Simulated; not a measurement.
**CaF2, element substitutions**

Start from CaF2 (space group Pmc2_1, No. 26; a cell from a computed database, its experimental status unchecked).

```yaml
crystal:
  lattice:
    - [3.46966, 0.00000, 0.00000]
    - [0.00000, 4.10548, 0.00000]
    - [0.00000, 0.00000, 5.87606]
  atoms:
    - { symbol: Ca, position: [0.00000, 0.14409, 0.70213] }
    - { symbol: Ca, position: [0.00000, 0.85591, 0.20213] }
    - { symbol: F, position: [0.50000, 0.08857, 0.97951] }
    - { symbol: F, position: [0.50000, 0.91143, 0.47951] }
    - { symbol: F, position: [0.00000, 0.63246, 0.85136] }
    - { symbol: F, position: [0.00000, 0.36754, 0.35136] }
```

Each row replaces one element on all its sites; cell and atoms are relaxed.

Levels (PAW): PBEsol (420 eV, no spin-orbit coupling); HSE06 (420 eV, no SOC).

Band gaps by level, all at the geometries relaxed with PBEsol:

```tsv
case	PBEsol	HSE06
base	6.32 eV	8.63 eV
Ca → Be	8.39 eV	10.75 eV
Ca → Mg	5.81 eV	8.24 eV
```

Single points use the geometry relaxed with PBEsol. HSE06 was sampled on its mesh, a few special points and the semilocal edge points, so its gap is an upper bound. Whether these cells are dynamically stable was not tested. As relaxed here, BeF2 and MgF2 are hypothetical phases, not in the database extracts checked. BeF2 (to P-4m2) and MgF2 changed shape or symmetry markedly on relaxing and may have left the parent's structure type.
